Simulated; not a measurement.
# Sr, response to strain

Consider Sr in the fcc (Cu type) structure (space group Fm-3m, No. 225; a = 5.9225 Å).

Strains are applied to the cell and any free atomic positions relax.

Calculations: PBEsol (plane waves to 420 eV, PAW, spin-orbit coupling left out).

Notes on the quantities. energy relative to the base: free energy F.

```csv
isotropic strain (%),energy relative to the base (meV/atom)
-3,17.5
-2.5,12.0
-1,1.8
0,0.0
0.5,0.4
1,1.8
1.5,3.9
2,?
3,15.1
```

Fit ΔE = Aε² + Bε³ (ε in %) to the rows shown and predict the withheld row.

Least squares on the printed values gives A = 1.81 and B = -0.044 meV/atom (largest residual 0.1 meV/atom); this predicts 6.9 meV/atom, and the run gives 6.8 meV/atom, in agreement.

Whether these cells are dynamically stable was not tested.

The program is a quantum-chemistry and plane-wave code.
